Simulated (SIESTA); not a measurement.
Input and output of a self-consistent single point for TaSb2 (Cm, 6 atoms in the cell) (SIESTA).

Method: GGA PBEsol, numerical atomic orbitals TZP, PseudoDojo PBEsol standard norm-conserving potentials (rewritten from UPF to PSML) (SIESTA 5.4.2).

```
CELL_PARAMETERS angstrom
      5.15308    -1.85443     0.00000
      5.15308     1.85443     0.00000
     -4.25842     0.00000     7.22092
ATOMIC_POSITIONS crystal
  Ta 0.85172 0.85172 0.81793
  Ta 0.15114 0.15114 0.18899
  Sb 0.14828 0.14828 0.53530
  Sb 0.85172 0.85172 0.46470
  Sb 0.40462 0.40462 0.11031
  Sb 0.59538 0.59538 0.88969
```

Reference input (self-consistent single point, DFT, GGA PBEsol, numerical atomic orbitals TZP, PseudoDojo PBEsol standard norm-conserving potentials (rewritten from UPF to PSML)): XC.functional = GGA; XC.authors = PBEsol; potentials = PseudoDojo PBEsol standard; PAO.BasisSize = TZP; PAO.EnergyShift = 0.005 Ry; MeshCutoff = 400 Ry; kgrid.MonkhorstPack = 5 5 2; OccupationFunction = MP; OccupationMPOrder = 0; ElectronicTemperature = 0.1 eV; MaxSCFIterations = 150; SCF.Mixer.Method = Broyden. This run's input differs from it in these lines:

```diff
@@ -32,9 +32,8 @@
 %block kgrid.MonkhorstPack
-    5   0   0  0.0
-    0   5   0  0.0
-    0   0   2  0.0
+    8   0   0  0.0
+    0   8   0  0.0
+    0   0   4  0.0
 %endblock kgrid.MonkhorstPack
-OccupationFunction           MP
-OccupationMPOrder            0
-ElectronicTemperature        0.1 eV
+OccupationFunction           FD
+ElectronicTemperature        1.0 eV
```

Output (repeated stretches shortened):

```
        iscf     Eharris(eV)        E_KS(eV)     FreeEng(eV)     dDmax    Ef(eV) dHmax(eV)
   scf:    1   -13384.812975   -13408.530355   -13419.837497  1.713801 -3.260928  9.420321
   scf:    2   -13412.899189   -13411.072748   -13422.735091  0.049159 -3.430834  5.804101
   scf:    3   -13412.246823   -13412.017117   -13424.086884  0.075503 -3.637818  1.899138
   scf:    4   -13412.043601   -13412.066787   -13424.305110  0.055505 -3.712040  1.111464
   scf:    5   -13411.530135   -13411.844759   -13424.339229  0.059079 -3.841524  0.918057
   [... 5 lines left out ...]
   scf:   11   -13411.993814   -13411.993881   -13424.400632  0.000078 -3.797505  0.002214
   scf:   12   -13411.993808   -13411.993845   -13424.400633  0.000055 -3.797478  0.001639
   scf:   13   -13411.993784   -13411.993814   -13424.400633  0.000057 -3.797449  0.001092
   scf:   14   -13411.993780   -13411.993797   -13424.400633  0.000048 -3.797425  0.000700
SCF Convergence by DM+H criterion
max |DM_out - DM_in|         :     0.0000477090
max |H_out - H_in|      (eV) :     0.0006997602
SCF cycle converged after 14 iterations

Using DM_out to compute the final energy and forces

siesta: E_KS(eV) =           -13411.9938

siesta: E_KS - E_eggbox =    -13411.9938

siesta: Atomic forces (eV/Ang):
     1   -0.007686    0.000000   -0.349635
     2    0.051093   -0.000000   -0.083504
     3   -0.021475    0.000000    0.343228
     4    0.041344   -0.000000   -0.102436
     5   -0.382419   -0.000000    0.654505
     6    0.318894    0.000000   -0.462152
   Tot   -0.000248    0.000000    0.000005
   Max    0.654505
   Res    0.253010    sqrt( Sum f_i^2 / 3N )
   Max    0.654505    constrained

   [... lines left out ...]
siesta: FreeEng =    -13424.400633
siesta: Cell volume =        138.006534 Ang**3
siesta:          62.35307375         77.88835531  kBar
   [... lines left out ...]

              2.001   0.187   0.185   0.144   0.172   0.157

mulliken: Qtot =       86.000

Mulliken Atomic Populations:
Atom #   charge [q] valence [e]  Species
     1     1.075385   11.924615  Ta
     2     1.081172   11.918828  Ta
     3    -0.333011   15.333011  Sb
     4    -0.339268   15.339268  Sb
     5    -0.747704   15.747704  Sb
     6    -0.736574   15.736574  Sb
 Total     0.000000
```

The run converged in 14 iterations. Against the reference run the free energy drops by 905 meV/atom, the pressure goes from -3.15 to 6.24 GPa and the largest force goes from 0.733 to 0.758 eV/Å.

The starting cell comes from a database of computed structures (which also holds hypothetical and non-ambient phases and stackings), without a prior relaxation at this level. Its lattice was rescaled by up to half a per cent. One atom was moved a little off its site on purpose. Spin polarisation is off. Values carry the incompleteness of an atom-centred basis. The electronic temperature of 1.0 eV is far too high for ground-state properties: the free energy drops through the electronic entropy term, while E_KS rises, and the pressure of about 6 GPa is that of hot electrons and doesn't show how far the cell is from its ground-state equilibrium volume.

Cost on one core of a shared machine: roughly 3 min.
